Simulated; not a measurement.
Cell and atoms of amorphous Si₂₄O₅₁Ga₂: The frame is taken from the quench, at a set temperature of 300 K (mean kinetic temperature of the stretch 340 K), run with the CHGNet potential and a short-range wall. O atoms were pushed apart under 1.9 Å during the dynamics, to hinder bonds among them. The volume is set by the preparation, not predicted. It is a model cell: composition and starting density were chosen by hand, and all elements were melted together. The stretch lasted under a few ps.

```
Ga2O51Si24
1.0
   10.47069     0.00000     0.00000
    0.00000    10.47069     0.00000
    0.00000     0.00000    10.47069
Si O Ga
24 51 2
Direct
  0.78148   0.12715   0.86499
  0.33520   0.27260   0.40562
  0.36142   0.26998   0.10670
  0.76016   0.50358   0.86337
  0.73676   0.92261   0.20060
  0.72615   0.96817   0.62614
  0.96135   0.95623   0.99086
  0.07263   0.18895   0.55055
  0.44079   0.54731   0.48586
  0.08540   0.76681   0.28854
  0.20808   0.53872   0.83419
  0.76801   0.45076   0.14848
  0.45937   0.03699   0.52469
  0.48993   0.85088   0.07995
  0.59623   0.67376   0.25637
  0.90420   0.99454   0.40426
  0.48374   0.50514   0.75950
  0.24271   0.02099   0.00621
  0.98357   0.50761   0.35448
  0.61273   0.74979   0.82291
  0.24398   0.99652   0.70110
  0.29337   0.80143   0.49999
  0.98372   0.44224   0.65088
  0.64501   0.23272   0.01402
  0.85529   0.47021   0.27136
  0.49236   0.25006   0.02595
  0.92093   0.07327   0.90534
  0.38054   0.42937   0.40570
  0.68113   0.08386   0.98245
  0.48926   0.46743   0.61338
  0.96630   0.48588   0.50315
  0.09550   0.52865   0.95989
  0.34604   0.22833   0.25440
  0.13726   0.09593   0.65901
  0.21135   0.85955   0.62377
  0.33317   0.65155   0.53245
  0.38991   0.04718   0.66214
  0.40436   0.90260   0.45882
  0.84877   0.93161   0.09135
  0.74724   0.27830   0.89075
  0.09847   0.98589   0.05616
  0.24703   0.98115   0.85965
  0.84591   0.92351   0.53330
  0.82577   0.48352   0.01226
  0.44312   0.17761   0.46579
  0.26171   0.17586   0.03293
  0.60820   0.01944   0.53535
  0.53127   0.82441   0.93304
  0.85024   0.47829   0.74414
  0.24491   0.68858   0.85816
  0.59141   0.95118   0.14696
  0.31919   0.42066   0.09000
  0.19154   0.25425   0.46469
  0.55104   0.63166   0.40687
  0.50776   0.65911   0.75001
  0.47348   0.72588   0.17183
  0.10980   0.49976   0.71617
  0.78656   0.02289   0.30595
  0.99021   0.82909   0.90935
  0.34572   0.45816   0.81500
  0.96290   0.12685   0.45523
  0.21596   0.78194   0.36724
  0.12384   0.70892   0.14562
  0.70888   0.30561   0.14175
  0.75615   0.09276   0.71836
  0.66472   0.85075   0.71286
  0.10515   0.45606   0.27825
  0.35097   0.93161   0.08428
  0.00472   0.28948   0.64084
  0.99878   0.66254   0.35085
  0.60540   0.44905   0.84396
  0.00714   0.90541   0.32029
  0.65027   0.55243   0.17227
  0.73623   0.66374   0.86594
  0.71126   0.77740   0.25592
  0.16937   0.49806   0.12341
  0.11989   0.74370   0.96735
```

The numbers are results of PBE, scalar-relativistic without spin-orbit coupling (plane waves to 420 eV, PAW), not measurements. Sampling: the zone centre alone; Fermi-Dirac width 0.02 eV; no spin polarisation.

**Question.** What static pressure (without the ions' kinetic part) does the frame have on this sampling and cutoff?

**Answer.** -0.63 GPa

**Question.** List the forces that the calculation returns.

**Answer.** 
```
atom     Fx     Fy     Fz
----  -----  -----  -----
Si1    0.26  -0.10   0.21
Si2    0.82   1.49  -1.30
Si3   -1.16   1.19  -0.34
Si4   -1.57   0.74   1.74
Si5   -0.67  -0.49  -1.17
Si6   -1.45  -0.69   0.05
Si7   -0.05  -1.15   0.78
Si8    1.34  -0.53  -0.77
Si9    0.36   0.05   0.25
Si10   0.08   2.03   0.48
Si11  -0.67  -0.29   0.38
Si12  -2.01   0.37   0.77
Si13  -0.37  -0.88   0.12
Si14  -1.20   2.04   0.27
Si15  -0.10  -1.98   0.54
Si16   0.38  -1.74  -0.64
Si17   1.21   0.73   1.38
Si18   1.17   0.96   1.79
Si19  -0.86   1.48  -1.68
Si20   0.29  -0.19  -1.25
Si21   1.48  -1.28   0.65
Si22  -0.46  -0.86  -0.01
Si23  -1.89   0.41   1.25
Si24   0.61   1.51   1.26
O25    1.17  -0.43   1.09
O26    0.82  -0.07   0.02
O27   -0.28   1.64  -1.31
O28   -0.82  -1.79  -0.46
O29    0.04   0.17  -1.07
O30    0.39  -0.38  -2.01
O31   -0.32  -0.59   1.43
O32    1.85  -0.28   0.02
O33    0.04   0.18   0.72
O34   -0.85   0.37  -0.75
O35    0.82   0.58  -0.12
O36    0.29   0.58   0.04
O37   -1.56  -0.53   1.23
O38    0.33   0.95   0.16
O39   -0.64  -0.90   0.75
O40   -0.19  -0.25   0.40
O41    1.00   0.28   0.93
O42   -0.14  -0.16  -2.47
O43   -0.47   0.27   0.47
O44    0.16   0.41  -2.65
O45   -0.73   0.67  -0.42
O46   -0.47  -1.51  -0.69
O47    2.25  -0.49   0.31
O48    0.46  -0.18   0.29
O49    2.77  -0.92  -2.33
O50   -0.05   0.12  -0.05
O51    0.16  -0.24   0.47
O52    0.14  -0.43   0.10
O53   -0.46  -0.55   0.42
O54   -0.06  -0.33  -1.25
O55    0.01   0.64   0.69
O56    0.26   0.11   0.09
O57    0.94   0.65   0.26
O58   -0.18   0.38   0.68
O59   -1.08   0.07  -0.89
O60   -1.48   0.61   0.39
O61    1.48   0.84   0.47
O62    0.25   0.34   0.08
O63    0.27   0.25  -0.52
O64   -0.42  -0.84  -0.75
O65    0.09  -0.83  -0.59
O66    0.63   0.64   0.10
O67    0.79  -0.97  -0.42
O68   -0.36   0.02  -0.88
O69   -0.97   0.66   0.69
O70   -1.56  -0.83   0.66
O71    0.33   0.70  -0.05
O72   -0.14  -0.09   0.24
O73   -0.59   0.11   0.56
O74   -0.47  -0.30   0.19
O75    0.83   0.31   0.60
Ga76  -0.52   0.25  -0.08
Ga77   0.70  -1.75   0.48
```
(forces in eV/Å)
